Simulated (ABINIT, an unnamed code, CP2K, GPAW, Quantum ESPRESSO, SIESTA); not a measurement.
GaSb (F-43m, 2 atoms in the cell) computed with different codes at matched settings

Self-consistent single point.

```
GaSb
1.0
    0.00000     3.14195     3.14195
    3.14195     0.00000     3.14195
    3.14195     3.14195     0.00000
Ga Sb
1 1
Direct
  0.00000   0.00000   0.00000
  0.75000   0.75000   0.75000
```

Shared settings, as the unnamed code writes them: kpoints.mp_grid.grid = 9 9 9; scf.occupations.method = gaussian; scf.occupations.width = 0.1 eV. Potentials and cutoffs stand in the table.

```csv
code,model,pressure (GPa),cutoff
SIESTA,"LDA PW92, numerical atomic orbitals DZP, PseudoDojo LDA standard norm-conserving potentials (rewritten from UPF to PSML)",-4.33,grid 350 Ry
CP2K,"LDA (Pade form), GPW, DZVP-MOLOPT-PBE-GTH basis, GTH-PBE potentials (POTENTIAL_UZH)",-2.87,grid 600 Ry
Quantum ESPRESSO,"LDA (PZ), PSlibrary ultrasoft (LDA) pseudopotentials",-4.91,70 Ry
GPAW,"LDA (Perdew-Wang 92), GPAW PAW datasets LDA (gpaw-data 1.0.1)",-5.01,550 eV
ABINIT,"LDA (PW92), PAW (JTH v2.0 LDA PAW)",-4.94,40 Ry
unnamed code,"LDA (PW92), PAW files made with PBE",-4.86,default
```

No clean gap comes from SIESTA, CP2K, Quantum ESPRESSO, GPAW, ABINIT and the unnamed code: levels at the Fermi energy touch, overlap or are partly filled at this smearing.

On the unnamed code's run: spin-orbit coupling is off.

The spread over the programs that give each value: pressure within 2.14 GPa.

SIESTA and CP2K use small atom-centred bases, whose incompleteness enters pressures, forces and empty levels differently from a plane-wave cutoff. The unnamed code's pressure is given at a fixed set of plane waves, as the other plane-wave codes print theirs. The same LDA comes in different parametrisations, which differ slightly. In the pressure, CP2K (by 2.06) lies more than 1 GPa from the median of the plane-wave programs.

The starting cell comes from a database of computed structures (which also holds hypothetical and non-ambient phases and stackings), without a prior relaxation at this level. Its lattice was rescaled by a random factor within 2.5 % of one.

Left out of this page: Elk and FLEUR (not drawn, or without a comparable value).

Keys are those of the unnamed code.
